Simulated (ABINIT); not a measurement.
Several settings converged on Re (P-3m1, 2 atoms in the cell)

```
CELL_PARAMETERS angstrom
      1.37310    -2.37828     0.00000
      1.37310     2.37828     0.00000
      0.00000     0.00000     4.43770
ATOMIC_POSITIONS crystal
  Re 0.33333 0.66667 0.26127
  Re 0.66667 0.33333 0.75000
```

Base method: PBE, norm-conserving pseudopotentials (PseudoDojo nc-sr-05 PBE standard) (plane waves; ABINIT 10.0.3).

Base settings: pseudos = [Re.upf]; ecut = 36 Ha; occopt = 7; tsmear = 0.00367493 Ha; ngkpt = 6 6 4; nshiftk = 1; shiftk = 0 0 0; potentials = PseudoDojo nc-sr-05 PBE standard; nband = 21; kptopt = 2.

The count of work is k-points × plane waves × bands × iterations; it is no time. 

**The k-point mesh**

The second cell is the first with its lattice scaled by 0.98.

Only quantities that move along the ladder and can be compared are tabulated.

| ngkpt | free energy less the last step's (meV/atom) | energy of the compressed cell less the first (meV/atom) | pressure (GPa) | largest difference of a force vector from the last step's (eV/Å) | count of work / last |
|---|---|---|---|---|---|
| 2 2 2 | 561.49 | 100.68 | 7.72 | 0.483 | 0.071 |
| 3 3 2 | 385.84 | 200.52 | 22.50 | 2.115 | 0.14 |
| 4 4 2 | 71.92 | 136.74 | 12.01 | 0.440 | 0.26 |
| 6 6 3 | -8.32 | 140.73 | 12.57 | 0.039 | 0.82 |
| 6 6 4 | 0.00 | 143.26 | 12.94 | 0.000 | 1.0 |

Coarsest ngkpt that holds the energy of the compressed cell less the first within 2 meV/atom: not settled: the last two steps still differ by 2.5 meV/atom, over half the tolerance, so the ladder does not show it.

State of the pressure at the end of the ladder: still drifting one way, by 0.92 GPa over the last two steps, so the last step is no safe reference.

Coarsest ngkpt that holds the forces within 0.02 eV/Å: not settled: the last two steps still differ by 0.039 eV/Å, over half the tolerance, so the ladder does not show it.

**Shifted k-point meshes**

In this ladder: shiftk = 0.5 0.5 0.5.

Only quantities that move along the ladder and can be compared are tabulated.

```tsv
ngkpt	free energy less the last step's (meV/atom)	pressure (GPa)	largest difference of a force vector from the last step's (eV/Å)	count of work / last
2 2 2	-116.89	14.82	1.428	0.035
3 3 2	-138.53	10.32	0.635	0.078
4 4 2	1.61	13.37	0.466	0.14
8 8 4	0.00	12.53	0.000	1.0
```

Coarsest ngkpt that holds the pressure within 1 GPa: not settled: the last two steps still differ by 0.85 GPa, over half the tolerance, so the ladder does not show it.

Coarsest ngkpt that holds the free energy within 5 meV/atom of the last step, with all finer ones: 4 4 2, at 0.14 of the last step's count of work; the step before is off by 140 meV/atom.

Coarsest ngkpt that holds the forces within 0.02 eV/Å: not settled: the last two steps still differ by 0.47 eV/Å, over half the tolerance, so the ladder does not show it.

On the base run: the starting cell has typed, rounded lattice constants, without a prior relaxation at this level. Its lattice was rescaled by up to half a per cent. One atom was moved a little off its site on purpose. Spin polarisation is off. In the base run, with a pressure of about 13 GPa the cell is away from its equilibrium volume at this level. Without a gap this mesh is coarse (it stands for a supercell whose shortest vector is 16 Å).
